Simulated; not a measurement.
## KI, response to strain

Start from KI in the rock salt structure (space group Fm-3m, No. 225; a = 7.1824 Å). Axes: x, y, z lie along the cube axes.

Strains are applied to the cell and any free atomic positions relax.

Method: DFT with PBE, PAW potentials and a 420 eV plane-wave cutoff, without spin-orbit coupling.

Notes on the quantities. energy relative to the base: free energy F.

| case | band gap | energy relative to the base | volume per atom |
|---|---|---|---|
| base | 3.86 eV | 0 meV/atom | 46.32 Å³ |
| tensor shear ε_xy = +0.86 % | 3.83 eV | +0.2 meV/atom | 46.31 Å³ |
| tensor shear ε_xy = +1.14 % | 3.83 eV | +0.3 meV/atom | 46.31 Å³ |
| tensor shear ε_xy = +1.43 % | 3.82 eV | +0.4 meV/atom | 46.31 Å³ |
| tensor shear ε_xy = +0.57 % | 3.84 eV | +0.1 meV/atom | 46.31 Å³ |
| tensor shear ε_xy = +1.71 % | [?] | [?] | 46.30 Å³ |
| tensor shear ε_xy = +2.00 % | 3.80 eV | +0.9 meV/atom | 46.30 Å³ |
| tensor shear ε_xy = +0.29 % | 3.85 eV | 0.0 meV/atom | 46.31 Å³ |

**Question.** Some entries are withheld; estimate them.

**Answer.** 
- tensor shear ε_xy = +1.71 %, band gap: 3.81 eV
- tensor shear ε_xy = +1.71 %, energy relative to the base: +0.6 meV/atom

Spin-orbit coupling, missing from the scalar runs, can matter with I. Whether these cells are dynamically stable was not tested.
